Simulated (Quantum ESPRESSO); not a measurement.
## Quantum ESPRESSO run on Hf₂N₂O (Cm, 15 atoms in the cell): self-consistent single point

Method of the run: PBEsol, GBRV 1.5 ultrasoft (PBESOL) pseudopotentials (plane waves; Quantum ESPRESSO).

Input as run:

```fortran
&control
 calculation = 'scf',
 prefix = 'hf2n2o',
 outdir = './out',
 pseudo_dir = './',
 tprnfor = .true.,
 tstress = .true.,
/
&system
 ibrav = 0,
 nat = 15,
 ntyp = 3,
 ecutwfc = 40,
 ecutrho = 320,
 occupations = 'smearing',
 smearing = 'gauss',
 degauss = 0.00147,
/
&electrons
 conv_thr = 1.0d-10,
 mixing_beta = 0.7,
/
ATOMIC_SPECIES
Hf   178.4900  hf_pbesol_v1.uspp.F.UPF
N     14.0070  n_pbesol_v1.2.uspp.F.UPF
O     15.9990  o_pbesol_v1.2.uspp.F.UPF
CELL_PARAMETERS angstrom
   6.895977000    -1.654602000     0.000000000
   6.895977000     1.654602000     0.000000000
  -1.453508000     0.000000000     8.159703000
ATOMIC_POSITIONS crystal
Hf    0.969590000    0.969590000    0.199800000
Hf    0.361550000    0.361550000    0.526010000
Hf    0.304640000    0.304640000    0.866580000
Hf    0.694440000    0.694440000    0.131540000
Hf    0.635790000    0.635790000    0.479980000
Hf    0.035340000    0.035340000    0.813220000
N     0.464160000    0.464160000    0.351330000
N     0.830200000    0.830200000    0.035160000
N     0.878420000    0.878420000    0.709240000
N     0.204580000    0.204580000    0.620970000
N     0.125470000    0.125470000    0.272980000
N     0.172970000    0.172970000    0.963460000
O     0.785460000    0.785460000    0.380630000
O     0.534640000    0.534640000    0.661490000
O     0.502750000    0.502750000    0.987620000
K_POINTS automatic
5 5 2  0 0 0
```

Log, with long lists cut:

```
     Message from routine setup:
     using ibrav=0 with symmetry is DISCOURAGED, use correct ibrav instead
     G-vector sticks info
     --------------------
     sticks:   dense  smooth     PW     G-vecs:    dense   smooth      PW
     Sum        2071    1033    335               121439    42947    7771

     bravais-lattice index     =            0
     lattice parameter (alat)  =      13.4014  a.u.
     unit-cell volume          =    1256.5804 (a.u.)^3
     number of atoms/cell      =           15
     number of atomic types    =            3
     number of electrons       =       120.00
     number of Kohn-Sham states=           72
     kinetic-energy cutoff     =      40.0000  Ry
     charge density cutoff     =     320.0000  Ry
     scf convergence threshold =      1.0E-10
     mixing beta               =       0.7000
     number of iterations used =            8  plain     mixing
     Exchange-correlation= SLA  PW   PSX  PSC
                           (   1   4  10   8   0   0   0)

     crystal axes: (cart. coord. in units of alat)
               a(1) = (   0.972401  -0.233315   0.000000 )
               a(2) = (   0.972401   0.233315   0.000000 )
               a(3) = (  -0.204959   0.000000   1.150599 )

     reciprocal axes: (cart. coord. in units 2 pi/alat)
               b(1) = (  0.514191 -2.143023  0.091594 )
               b(2) = (  0.514191  2.143023  0.091594 )
               b(3) = ( -0.000000  0.000000  0.869112 )

     ./hf_pbesol_v1.uspp.F.UPF
     Pseudo is Ultrasoft + core correction, Zval = 12.0
     Using radial grid of  921 points,  8 beta functions with:
     Q(r) pseudized with  6 coefficients,  rinner =    1.200   1.200   1.200
                                                       1.200   1.200   1.200
                                                       1.200

     ./n_pbesol_v1.2.uspp.F.UPF
     Pseudo is Ultrasoft + core correction, Zval =  5.0
   [... lines left out ...]
         9        N      tau(   9) = (   1.5629881   0.0000000   0.8160509  )
        10        N      tau(  10) = (   0.2705942   0.0000000   0.7144875  )
        11        N      tau(  11) = (   0.1880646   0.0000000   0.3140905  )
        12        N      tau(  12) = (   0.1389226   0.0000000   1.1085561  )
        13        O      tau(  13) = (   1.4495508   0.0000000   0.4379525  )
        14        O      tau(  14) = (   0.9041907   0.0000000   0.7611098  )
        15        O      tau(  15) = (   0.7753277   0.0000000   1.1363546  )

     number of k points=    18  Gaussian smearing, width (Ry)=  0.0015
                       cart. coord. in units 2pi/alat
        k(    1) = (   0.0000000   0.0000000   0.0000000), wk =   0.0400000
        k(    2) = (   0.0000000   0.0000000  -0.4345562), wk =   0.0400000
        k(    3) = (   0.1028382   0.4286046   0.0183188), wk =   0.1600000
   [... 15 lines left out ...]

     Dense  grid:   121439 G-vectors     FFT dimensions: (  80,  80,  90)

     Smooth grid:    42947 G-vectors     FFT dimensions: (  54,  54,  64)

     Initial potential from superposition of free atoms

     starting charge     107.9999, renormalised to     120.0000

     negative rho (up, down):  7.176E-01 0.000E+00
     Self-consistent Calculation

     iteration #  1     ecut=    40.00 Ry     beta= 0.70
     Davidson diagonalization with overlap
     ethr =  1.00E-02,  avg # of iterations =  2.0

     negative rho (up, down):  6.556E-01 0.000E+00

     total energy              =   -1166.56909037 Ry
     estimated scf accuracy    <      10.44226438 Ry

     iteration #  2     ecut=    40.00 Ry     beta= 0.70
     Davidson diagonalization with overlap
     ethr =  8.70E-03,  avg # of iterations =  4.4

     negative rho (up, down):  6.609E-01 0.000E+00

     total energy              =   -1166.12476419 Ry
     estimated scf accuracy    <      16.87912320 Ry

     iteration #  3     ecut=    40.00 Ry     beta= 0.70
     Davidson diagonalization with overlap
     ethr =  8.70E-03,  avg # of iterations =  2.6

     negative rho (up, down):  6.694E-01 0.000E+00

     total energy              =   -1170.00753502 Ry
     estimated scf accuracy    <       1.88121182 Ry

   [... 15 blocks of this kind left out ...]

     iteration # 19     ecut=    40.00 Ry     beta= 0.70
     Davidson diagonalization with overlap
     ethr =  8.40E-13,  avg # of iterations =  2.3

     negative rho (up, down):  6.862E-01 0.000E+00

     total energy              =   -1170.45015734 Ry
     estimated scf accuracy    <          3.8E-10 Ry

     iteration # 20     ecut=    40.00 Ry     beta= 0.70
     Davidson diagonalization with overlap
     ethr =  3.20E-13,  avg # of iterations =  2.0

     negative rho (up, down):  6.862E-01 0.000E+00
     End of self-consistent calculation

          k = 0.0000 0.0000 0.0000 (  5363 PWs)   bands (ev):

   -49.1528 -49.0731 -48.6096 -48.5294 -48.4547 -48.3773 -18.0630 -17.8995
   -17.7711 -17.7581 -17.7269 -17.5784 -17.4854 -17.3624 -17.3341 -17.2686
   -17.2118 -17.1267 -17.0979 -17.0471 -17.0384 -17.0261 -16.9647 -16.9248
    -6.0301  -5.1523  -4.9145  -1.2300  -0.3940  -0.2009   0.1989   0.2884
     0.8148   6.6475   7.0131   7.5328   7.5572   7.7227   7.8491   8.2588
     8.4286   8.6402   8.9133   9.2015   9.2307   9.4058   9.6605   9.8874
    10.0163  10.0207  10.4629  10.6229  10.8390  10.9968  11.3373  11.7364
    11.9134  12.0559  12.5058  12.5717  14.7279  14.9284  15.2014  15.8141
    16.1639  16.3817  16.6469  16.7579  16.8786  16.8915  17.3099  17.4921

          k = 0.0000 0.0000-0.4346 (  5400 PWs)   bands (ev):

   -49.1528 -49.0731 -48.6096 -48.5294 -48.4547 -48.3773 -18.0668 -17.9076
   -17.7711 -17.7514 -17.7143 -17.5784 -17.4926 -17.3669 -17.3348 -17.2678
   -17.2067 -17.1021 -17.0980 -17.0478 -17.0384 -17.0356 -16.9822 -16.9245
    -6.0007  -5.2129  -4.8843  -1.1581  -0.6736  -0.0546   0.2206   0.3183
     0.8637   6.2781   6.9619   7.5719   7.5847   7.7464   8.2150   8.4226
     8.5471   8.6380   8.8997   9.1255   9.2078   9.4004   9.5663   9.7373
     9.9511  10.0831  10.3259  10.9668  10.9914  11.1581  11.4306  11.5091
    11.7304  11.9263  12.2213  12.4906  14.7238  14.7705  15.4884  16.1752
    16.3170  16.3776  16.7445  16.7544  16.9401  17.0008  17.2498  17.3742

   [... 16 blocks of this kind left out ...]

     the Fermi energy is    13.7460 ev

!    total energy              =   -1170.45015734 Ry
     estimated scf accuracy    <          8.0E-11 Ry
     smearing contrib. (-TS)   =      -0.00000000 Ry
     internal energy E=F+TS    =   -1170.45015734 Ry

     The total energy is F=E-TS. E is the sum of the following terms:
     one-electron contribution =    -126.94879136 Ry
     hartree contribution      =     127.33059148 Ry
     xc contribution           =    -505.49049615 Ry
     ewald contribution        =    -665.34146131 Ry

     convergence has been achieved in  20 iterations

   [... lines left out ...]
     atom    4 type  1   force =     0.00516877    0.00000000   -0.00806881
     atom    5 type  1   force =     0.00718812    0.00000000    0.00458966
     atom    6 type  1   force =     0.00061153    0.00000000   -0.00091793
     atom    7 type  2   force =     0.00138996    0.00000000   -0.00867698
     atom    8 type  2   force =    -0.00211827    0.00000000   -0.00534866
     atom    9 type  2   force =     0.00697734    0.00000000   -0.00421433
     atom   10 type  2   force =     0.00493644    0.00000000   -0.00999228
     atom   11 type  2   force =    -0.00776407    0.00000000   -0.00162065
     atom   12 type  2   force =    -0.00007124    0.00000000    0.00102860
     atom   13 type  3   force =    -0.00334144    0.00000000    0.00473253
     atom   14 type  3   force =     0.00178779    0.00000000    0.01248298
     atom   15 type  3   force =     0.00245362    0.00000000   -0.00534089

     Total force =     0.034565     Total SCF correction =     0.000023

     negative rho (up, down):  6.862E-01 0.000E+00
          total   stress  (Ry/bohr**3)                   (kbar)     P=     -137.96
  -0.00088291   0.00000000  -0.00001755         -129.88        0.00       -2.58
   0.00000000  -0.00097543   0.00000000            0.00     -143.49        0.00
  -0.00001755   0.00000000  -0.00095508           -2.58        0.00     -140.50

   JOB DONE.
```

The run converged in 20 iterations.

The starting cell comes from a database of computed structures (which also holds hypothetical and non-ambient phases and stackings), without a prior relaxation at this level. Its lattice was rescaled by a random factor within 2.5 % of one. With a pressure of about -14 GPa the cell is away from its equilibrium volume at this level.

Cost on one core of a shared machine: roughly 6 min.
